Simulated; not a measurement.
The starting structures come from a database of crystals and need not be the phases stable at ambient conditions.

**Evanescent states of Cs₂SrV₄O₁₂ (P4/mmm, not sure to be the ambient phase, 19 atoms a cell, 19.6 Å³ an atom, -6 GPa at this level) along the normal of (001)**

Level of theory: r2SCAN (plane waves, PAW).

The gap is the functional's own, uncorrected, and κ follows it; spin-orbit coupling is left out.

Energies count from the valence-band top; κ is the least over a 4×4 mesh across the current.

```csv
E (eV),κ (1/Å),where
0.07,0.191,off Γ
0.21,0.312,off Γ
0.35,0.384,off Γ
0.49,0.434,Γ
0.63,0.453,Γ
0.77,…,Γ
0.91,…,Γ
1.05,…,Γ
1.19,…,Γ
1.33,…,Γ
1.47,…,Γ
1.61,…,Γ
1.75,…,off Γ
1.89,…,off Γ
2.03,…,off Γ
2.17,0.465,off Γ
2.31,0.435,off Γ
2.45,0.392,off Γ
2.59,0.320,off Γ
2.73,0.174,off Γ
```

Question: What belongs in the gaps?

Answer: 
- 0.77, κ (1/Å): 0.468
- 0.91, κ (1/Å): 0.481
- 1.05, κ (1/Å): 0.491
- 1.19, κ (1/Å): 0.499
- 1.33, κ (1/Å): 0.504
- 1.47, κ (1/Å): 0.508
- 1.61, κ (1/Å): 0.511
- 1.75, κ (1/Å): 0.507
- 1.89, κ (1/Å): 0.498
- 2.03, κ (1/Å): 0.485
